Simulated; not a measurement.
Take C in the graphite type structure (space group P6_3/mmc, No. 194; a = 2.458 Å, c = 6.565 Å; layered, stacked along the Cartesian z axis) as the base. Axes: x lies along a and z along c of the hexagonal cell.

Level of theory: PBEsol-D3(BJ), PAW, 420 eV (spin-orbit coupling left out), earlier PAW set.

One thing is altered: the cell is compressed by 0.93 % along x with no lateral relaxation, atoms relaxed at fixed cell.

### Question
Predict the new energy relative to the base.

### Answer
The energy goes up by 2.6 meV/atom.

### Question
Predict the new largest internal atomic displacement.

### Answer
The largest internal atomic displacement is 0.015 Å.

Both cells are gapless and were run on a 15 × 15 × 5 k-mesh. Only the altered cell carries an imposed strain. Stability against distortions was not tested.
